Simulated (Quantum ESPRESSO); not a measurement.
A self-consistent single point of Na2Se (Fm-3m, 3 atoms in the cell) with Quantum ESPRESSO.

Method: PBEsol, spin-orbit coupling, PseudoDojo fully relativistic norm-conserving (PBESOL) pseudopotentials (plane waves; Quantum ESPRESSO).

```yaml
crystal:
  lattice:
    - [0.00000, 3.37977, 3.37977]
    - [3.37977, 0.00000, 3.37977]
    - [3.37977, 3.37977, 0.00000]
  atoms:
    - { symbol: Na, position: [0.25000, 0.25000, 0.25000] }
    - { symbol: Na, position: [0.75000, 0.75000, 0.75000] }
    - { symbol: Se, position: [0.00000, 0.00000, 0.00000] }
```

Reference input (self-consistent single point, DFT, PBEsol, plane waves, PseudoDojo standard norm-conserving (PBESOL) pseudopotentials): ecutwfc = 90 Ry; occupations = smearing; smearing = fd; degauss = 0.0036749 Ry; potentials = {Na: Na.upf, Se: Se.upf}; K_POINTS = automatic 7 7 7 0 0 0; conv_thr = 1e-09 Ry; mixing_beta = 0.3. This run's input differs from it in these lines:

```diff
@@ -16,2 +16,4 @@
     degauss = 0.0036749,
+    noncolin = .true.,
+    lspinorb = .true.,
 /
```

Its files differ too (potentials: PseudoDojo fully relativistic norm-conserving (PBESOL)).

Output, abridged:

```
     Self-consistent Calculation

     iteration #  1     ecut=    90.00 Ry     beta= 0.30

     Threshold (ethr) on eigenvalues was too large:
     Diagonalizing with lowered threshold

     total energy              =    -424.91874368 Ry
     estimated scf accuracy    <       0.12439535 Ry

     iteration #  2     ecut=    90.00 Ry     beta= 0.30

     total energy              =    -424.92236638 Ry
     estimated scf accuracy    <       0.02031508 Ry

     iteration #  3     ecut=    90.00 Ry     beta= 0.30

     total energy              =    -424.92448558 Ry
     estimated scf accuracy    <       0.00281442 Ry

   [... 6 blocks of this kind left out ...]

     iteration # 10     ecut=    90.00 Ry     beta= 0.30

     total energy              =    -424.92471097 Ry
     estimated scf accuracy    <          3.1E-09 Ry

     iteration # 11     ecut=    90.00 Ry     beta= 0.30
     End of self-consistent calculation

     the Fermi energy is     3.9868 ev

!    total energy              =    -424.92471098 Ry
     estimated scf accuracy    <          9.1E-11 Ry
     smearing contrib. (-TS)   =      -0.00000000 Ry
     internal energy E=F+TS    =    -424.92471098 Ry

     convergence has been achieved in  11 iterations

     Forces acting on atoms (cartesian axes, Ry/au):

     atom    1 type  1   force =    -0.00000000   -0.00000000   -0.00000000
   [... zero for the other atoms too ...]

     Total force =     0.000000     Total SCF correction =     0.000000

          total   stress  (Ry/bohr**3)                   (kbar)     P=        1.71
   0.00001164   0.00000000  -0.00000000            1.71        0.00       -0.00
   0.00000000   0.00001164   0.00000000            0.00        1.71        0.00
   0.00000000   0.00000000   0.00001164            0.00        0.00        1.71

   JOB DONE.
```

The run converged in 11 iterations. Against the reference run the pressure moves little (0.15 to 0.17 GPa) and the gap on the mesh goes from 2.011 to 1.897 eV.

The starting cell comes from a database of computed structures (which also holds hypothetical and non-ambient phases and stackings), without a prior relaxation at this level.

Cost on one core of a shared machine: roughly 4 min.
